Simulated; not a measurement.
System: antifluorite Li₂Te. Method: HSE06-D3(BJ) (plane waves, PAW).

Input file:

Input:
```yaml
crystal:
  lattice:
    - [0.0, 3.1660018073, 3.1660018073]
    - [3.1660018073, 0.0, 3.1660018073]
    - [3.1660018073, 3.1660018073, 0.0]
  atoms:
    - { symbol: Li, position: [0.25, 0.25, 0.25] }
    - { symbol: Li, position: [0.75, 0.75, 0.75] }
    - { symbol: Te, position: [0.0, 0.0, 0.0] }
basis:
  ecutwfc: 460
  ecutrho_ratio: 4
  xc_grid: 2
kpoints:
  mp_grid: { grid: [8, 8, 8] }
hamiltonian:
  xc: hse06
  dispersion: d3bj
  pseudopotentials: { kind: paw }
scf:
  occupations: { method: fermi_dirac, width: 0.01 }
  convergence: { dr2_threshold: 0.0000000003 }
output:
  forces: true
  stress: true
  eigenvalues: true
```

Task: How many irreducible k-points, plane waves at Γ does the program set up, and what pressure does the run end with?

Result: 29 irreducible k-points, 1411 plane waves at Γ; P = -0.76 GPa, so the cell is stretched on average and its volume would shrink at this level.

Excerpt of the program's output:

```
WARN output.stress: scf.exx.energy_threshold = 1e-6 eV is looser than the 3e-8 eV advised for a stress under a hybrid functional (1e-8 eV for each atom of the …
Crystal: 3 atoms, lattice volume = 63.469 Å³
Basis set: ecut = 460 eV, 1411 PW (Γ), exchange–correlation on 64×64×64 points (8 copies of the dense FFT grid, shifted against one another)
Bands: 15, of which v1, the nominal top of the filled ones, is band 11 counted from 1 (10 counted from 0)
Symmetry: 48 space group operations
Space group: Fm-3m (ITA 225), of the structure as read, at distance tolerance 4.0e-5 Å
k-points: 29 of 512
SCF iter   1: F=—  HF=-7393.518859 eV  |F-HF|=—  |Δ(HF+E_count)|=         —  Δρ=8.97e-4  dr2=1.05e-3
SCF iter   2: F=-7393.519003 eV  HF=-7393.518957 eV  |F-HF|=4.57e-5  |Δ(HF+E_count)|=   9.80e-5  Δρ=3.05e-4  dr2=5.48e-5
Crystal: 3 atoms, lattice volume = 63.469 Å³
Initial density: handed on by an earlier stage of this run
  ...
Crystal: 3 atoms, lattice volume = 63.469 Å³
SCF iter   5: F=—  HF=-7398.385177 eV  |F-HF|=—  |Δ(HF+E_count)|=   3.43e-8  Δρ=1.33e-6  dr2=3.54e-9
SCF iter   6: F=-7398.385177 eV  HF=-7398.385177 eV  |F-HF|=3.73e-11  |Δ(HF+E_count)|=   1.21e-9  Δρ=3.00e-7  dr2=2.55e-10
SCF 3 converged in 6 iterations: F = -7398.385177 eV  dr2 = 2.55e-10
Free energy (F): -7398.385177 eV
Internal energy: -7398.385177 eV  (E = F + TS)
E sigma→0 (E₀):  -7398.385177 eV
Fermi energy:    5.529623 eV
--- Forces (eV/Å), atoms counted from 1 ---
  atom   1  Li    -0.00000000    -0.00000000     0.00000000
  atom   2  Li    -0.00000000     0.00000000     0.00000000
  atom   3  Te    -0.00000000     0.00000000     0.00000000
--- Stress (GPa, compression-positive) ---
       -0.764173       0.000000       0.000000
       -0.000000      -0.764173      -0.000000
        0.000000      -0.000000      -0.764173
  P = ⅓ Tr σ = -0.7642 GPa (-7.642 kbar)
```

The cell is one volume of an energy–volume scan, off the minimum.

The PAW data were made under PBE.

Computing time: about 120 core-seconds (a rough figure).
